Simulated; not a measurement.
O on the 1x1 (001) (indexed on the two-atom tetragonal cell) surface of TiAl (cut with top plane Ti), one in a 1x1 cell, energies for each (8.0 Å²). Energies are against ½ O2(g), without zero-point or thermal terms; each row is named by its start. Symmetry kept O from moving sideways, so a site needn't be a true minimum. The top-site run was spin-polarised and ended with about 1.1 μB a cell; the other two were run without spin.

Method: PBE (plane waves to 420 eV, PAW).

### Question
Which site binds most strongly?
A. bridge Ti-Ti (span 2.8 Å)
B. hollow Ti-Ti-Ti-Ti over Al at depth 1.9 Å
C. top Ti

### Answer
B, hollow Ti-Ti-Ti-Ti over Al at depth 1.9 Å. Adsorption energies: hollow Ti-Ti-Ti-Ti over Al at depth 1.9 Å -5.37 eV; bridge Ti-Ti (span 2.8 Å) -4.69 eV; top Ti -2.72 eV.
